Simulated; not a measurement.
Consider a 120-atom cell of (Ga,Al)2O3 started in the beta-gallia structure, site fractions Ga 0.125, Al 0.875, short-range order -0.05 among the nearest mixed sites of the first mixed sublattice (0 is random, a negative value favours unlike neighbours), space group P1 at the end. Its start:

```yaml
crystal:
  lattice:
    - [-0.00002, -8.87061, 0.00002]
    - [11.63251, 0.00004, -2.89289]
    - [-0.00066, -0.00003, 11.39288]
  atoms:
    - { symbol: Al, position: [0.00032, 0.08914, 0.39687] }
    - { symbol: Al, position: [0.00156, 0.09007, 0.89903] }
    - { symbol: Al, position: [0.33288, 0.08847, 0.39693] }
    - { symbol: Al, position: [0.33055, 0.09057, 0.89668] }
    - { symbol: Al, position: [0.16615, 0.58942, 0.39831] }
    - { symbol: Al, position: [0.16731, 0.59409, 0.89913] }
    - { symbol: Al, position: [0.66692, 0.08841, 0.39682] }
    - { symbol: Ga, position: [0.66814, 0.08962, 0.89730] }
    - { symbol: Al, position: [0.49895, 0.58740, 0.39535] }
    - { symbol: Ga, position: [0.49925, 0.59083, 0.89937] }
    - { symbol: Al, position: [0.83493, 0.58888, 0.39583] }
    - { symbol: Al, position: [0.83372, 0.59308, 0.89935] }
    - { symbol: Al, position: [0.99880, 0.90871, 0.10201] }
    - { symbol: Al, position: [0.99988, 0.91029, 0.60247] }
    - { symbol: Ga, position: [0.33113, 0.90684, 0.10077] }
    - { symbol: Al, position: [0.33324, 0.91088, 0.60232] }
    - { symbol: Al, position: [0.16749, 0.41062, 0.10389] }
    - { symbol: Al, position: [0.16721, 0.41062, 0.60279] }
    - { symbol: Al, position: [0.66982, 0.90609, 0.10128] }
    - { symbol: Al, position: [0.66684, 0.91251, 0.60227] }
    - { symbol: Al, position: [0.50035, 0.41132, 0.10129] }
    - { symbol: Al, position: [0.49804, 0.40893, 0.60223] }
    - { symbol: Al, position: [0.83222, 0.40960, 0.10376] }
    - { symbol: Al, position: [0.83478, 0.40907, 0.60224] }
    - { symbol: Al, position: [0.00019, 0.65760, 0.15875] }
    - { symbol: Al, position: [0.00199, 0.65706, 0.65921] }
    - { symbol: Al, position: [0.33212, 0.65760, 0.16205] }
    - { symbol: Al, position: [0.33131, 0.65811, 0.65713] }
    - { symbol: Al, position: [0.16393, 0.15938, 0.15997] }
    - { symbol: Al, position: [0.16665, 0.15673, 0.65687] }
    - { symbol: Al, position: [0.66762, 0.65834, 0.16153] }
    - { symbol: Ga, position: [0.66626, 0.65714, 0.65238] }
    - { symbol: Ga, position: [0.49887, 0.15889, 0.15691] }
    - { symbol: Al, position: [0.49967, 0.15695, 0.65652] }
    - { symbol: Al, position: [0.83593, 0.15838, 0.16187] }
    - { symbol: Al, position: [0.83354, 0.15708, 0.65602] }
    - { symbol: Al, position: [0.00025, 0.34349, 0.34222] }
    - { symbol: Ga, position: [0.00012, 0.34280, 0.84521] }
    - { symbol: Al, position: [0.33207, 0.34307, 0.34265] }
    - { symbol: Al, position: [0.33419, 0.34055, 0.84006] }
    - { symbol: Al, position: [0.16622, 0.84229, 0.34315] }
    - { symbol: Al, position: [0.16539, 0.84219, 0.83852] }
    - { symbol: Al, position: [0.66772, 0.34315, 0.34382] }
    - { symbol: Al, position: [0.66561, 0.34148, 0.83936] }
    - { symbol: Al, position: [0.49995, 0.84219, 0.34338] }
    - { symbol: Al, position: [0.49973, 0.84186, 0.83961] }
    - { symbol: Al, position: [0.83388, 0.84256, 0.34217] }
    - { symbol: Al, position: [0.83472, 0.84069, 0.84108] }
    - { symbol: O, position: [0.99895, 0.16033, 0.05512] }
    - { symbol: O, position: [0.00029, 0.15860, 0.55297] }
    - { symbol: O, position: [0.32562, 0.16053, 0.05255] }
    - { symbol: O, position: [0.33355, 0.15700, 0.55324] }
    - { symbol: O, position: [0.16794, 0.66004, 0.05631] }
    - { symbol: O, position: [0.16586, 0.65783, 0.55411] }
    - { symbol: O, position: [0.67430, 0.16646, 0.05766] }
    - { symbol: O, position: [0.66609, 0.15756, 0.55251] }
    - { symbol: O, position: [0.49953, 0.66331, 0.06112] }
    - { symbol: O, position: [0.49244, 0.66071, 0.54957] }
    - { symbol: O, position: [0.83248, 0.66052, 0.05603] }
    - { symbol: O, position: [0.84154, 0.66018, 0.55109] }
    - { symbol: O, position: [0.99977, 0.84189, 0.44591] }
    - { symbol: O, position: [0.00195, 0.83925, 0.94567] }
    - { symbol: O, position: [0.33308, 0.84169, 0.44684] }
    - { symbol: O, position: [0.33124, 0.83479, 0.93934] }
    - { symbol: O, position: [0.16583, 0.34307, 0.44628] }
    - { symbol: O, position: [0.17348, 0.33796, 0.94860] }
    - { symbol: O, position: [0.66714, 0.84213, 0.44631] }
    - { symbol: O, position: [0.66703, 0.83876, 0.94438] }
    - { symbol: O, position: [0.49886, 0.34115, 0.44570] }
    - { symbol: O, position: [0.50044, 0.34181, 0.94486] }
    - { symbol: O, position: [0.83534, 0.34281, 0.44602] }
    - { symbol: O, position: [0.82613, 0.33905, 0.94793] }
    - { symbol: O, position: [0.99998, 0.17449, 0.28460] }
    - { symbol: O, position: [0.00043, 0.16895, 0.78114] }
    - { symbol: O, position: [0.32694, 0.17526, 0.28653] }
    - { symbol: O, position: [0.33382, 0.17271, 0.78260] }
    - { symbol: O, position: [0.16503, 0.67294, 0.28501] }
    - { symbol: O, position: [0.16652, 0.67384, 0.78229] }
    - { symbol: O, position: [0.67389, 0.17634, 0.28839] }
    - { symbol: O, position: [0.66583, 0.17439, 0.77829] }
    - { symbol: O, position: [0.50089, 0.67356, 0.28546] }
    - { symbol: O, position: [0.49484, 0.67622, 0.78028] }
    - { symbol: O, position: [0.83415, 0.67367, 0.28399] }
    - { symbol: O, position: [0.83926, 0.67545, 0.78535] }
    - { symbol: O, position: [0.00016, 0.82558, 0.21639] }
    - { symbol: O, position: [0.00130, 0.82608, 0.71536] }
    - { symbol: O, position: [0.33201, 0.82397, 0.22209] }
    - { symbol: O, position: [0.33153, 0.82673, 0.71428] }
    - { symbol: O, position: [0.16583, 0.32720, 0.21724] }
    - { symbol: O, position: [0.17250, 0.32373, 0.71292] }
    - { symbol: O, position: [0.66801, 0.82573, 0.21790] }
    - { symbol: O, position: [0.66703, 0.83148, 0.71788] }
    - { symbol: O, position: [0.49954, 0.33221, 0.21958] }
    - { symbol: O, position: [0.49858, 0.32576, 0.71578] }
    - { symbol: O, position: [0.83493, 0.32803, 0.21847] }
    - { symbol: O, position: [0.82947, 0.32393, 0.71322] }
    - { symbol: O, position: [0.99959, 0.49456, 0.12693] }
    - { symbol: O, position: [0.00024, 0.49490, 0.62996] }
    - { symbol: O, position: [0.33367, 0.49608, 0.12935] }
    - { symbol: O, position: [0.33350, 0.49586, 0.62855] }
    - { symbol: O, position: [0.16019, 0.99815, 0.13049] }
    - { symbol: O, position: [0.16643, 0.99520, 0.62837] }
    - { symbol: O, position: [0.66678, 0.49628, 0.12946] }
    - { symbol: O, position: [0.66631, 0.49071, 0.62725] }
    - { symbol: O, position: [0.50641, 0.99279, 0.12847] }
    - { symbol: O, position: [0.49953, 0.99578, 0.62878] }
    - { symbol: O, position: [0.83314, 0.99474, 0.12842] }
    - { symbol: O, position: [0.83400, 0.99573, 0.62767] }
    - { symbol: O, position: [0.00073, 0.50441, 0.36982] }
    - { symbol: O, position: [0.00081, 0.51020, 0.87332] }
    - { symbol: O, position: [0.33170, 0.50428, 0.37034] }
    - { symbol: O, position: [0.32630, 0.50198, 0.87047] }
    - { symbol: O, position: [0.16628, 0.00391, 0.37094] }
    - { symbol: O, position: [0.16642, 0.00380, 0.87139] }
    - { symbol: O, position: [0.66759, 0.50547, 0.37303] }
    - { symbol: O, position: [0.67298, 0.50298, 0.86971] }
    - { symbol: O, position: [0.49984, 0.00415, 0.37011] }
    - { symbol: O, position: [0.49329, 0.00268, 0.87284] }
    - { symbol: O, position: [0.83401, 0.00403, 0.37011] }
    - { symbol: O, position: [0.84056, 0.00064, 0.87030] }
```

The mixing enthalpy is taken against the end members in the beta-gallia type (which need not be the stable form of Al2O3), relaxed in the same cell and mesh.

These are PBE (plane waves to 420 eV, PAW) values and carry that method's errors. No spin–orbit coupling; PBE gaps are too small against experiment. Its k-point mesh 3×2×2, Fermi–Dirac width 0.01 eV.

```tsv
end member	weight	volume per atom (Å³)
Ga2O3	0.125	10.96
Al2O3	0.875	9.65
```

Problem. Predict the alloy's volume, bond lengths, mixing enthalpy and gap.

Solution. volume per atom: 9.81 Å³
Al–O bonds (within 1.22 times the sum of covalent radii): 1.882 Å on average, from 1.762 to 2.049 (210)
Ga–O bonds (within 1.22 times the sum of covalent radii): 1.950 Å on average, from 1.839 to 2.117 (30)
mixing enthalpy per site of the mixed sublattice: 8 meV
departure of the mean lattice parameter from Vegard's line: under 0.15 %, inside the noise of the relaxations
PBE gap over the mesh and listed points off it: 3.98 eV
